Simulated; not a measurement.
H on the 1x1 (0001) surface of hcp Y, one in a 1x1 cell, started at the site 'bridge Y-Y (span 3.7 Å)'

The numbers are results of PBE (plane waves to 420 eV, PAW), not measurements.

Set-up: 5 atoms, 8.4 Å thick at the start under the adsorbate (thin: gaps and levels are the slab's own); mesh 10x10x1; 0.1 eV smearing; dipole correction on; 2 atoms held, the rest relaxed; symmetry of the start imposed; no spin, no spin-orbit, no U, no dispersion correction. At the end it is bonded to 3 Y. In PBE it is, or lies within 0.03 eV of, the lowest of the starts that converged.

```json
{
 "adsorption energy against ½ H2(g)": "-0.92 eV",
 "work_function_of_the_top_face": "3.55 eV",
 "change_of_the_work_function": "0.20 eV",
 "change_of_the_step_from_the_bottom_to_the_top_vacuum_level_against_the_clean_slab": "0.22 eV",
 "energy_released_by_relaxation": "0.26 eV",
 "height of the binding atom over the mean of the host atoms within 0.3 Å of the top one": "100.2 pm",
 "distance_from_the_binding_atom_to_the_nearest_atom_of_each_of_the_top_three_host_layers": "Y at 2.34 Å, Y at 4.45 Å, Y at 7.11 Å",
 "largest_move_of_a_host_atom": "0.12 Å",
 "caution": "the clean host was not checked against rearrangement in a larger or rattled cell",
 "note": "in the relaxation the adsorbate left its starting site by 1.1 Å",
 "cost": "very roughly 3 core-minutes"
}
```

A negative adsorption energy means that the adsorbate is more stable on the surface than in its reference.
